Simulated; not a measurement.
Structures of equal composition on the (100) surface of rock-salt TaC: Ti on all Ta sites of the second plane; Ti on all Ta sites of the top plane. The slabs share one bottom face, and each structure is named by its start. These are constructed structures in small cells; real faces may alloy, dewet or reconstruct in larger ones, and not all known structures of the face are among them. Slabs of about 11 Å with all that they carry, Fermi-Dirac smearing of 0.1 eV. Bottom of the slabs: a bare face, its two planes held. Relaxed from the named starts with such symmetry as they have, on meshes of like density; energies extrapolated to zero smearing; no spin-orbit coupling, no U. Spin-polarised runs, if any, are marked in brackets, and their order is one that fits the cell; the others ran without spin.

Host crystal: rock-salt TaC, a metal or without a clear band gap (PBE).

These are r2SCAN, at the PBE geometry (plane waves to 500 eV, PAW) values and carry that method's errors.

Problem. Put the candidates in order of energy per 1x1 cell, lowest first, for r2SCAN, at the PBE geometry.

Solution. Ti on all Ta sites of the second plane (0.000 eV), Ti on all Ta sites of the top plane (0.512 eV)
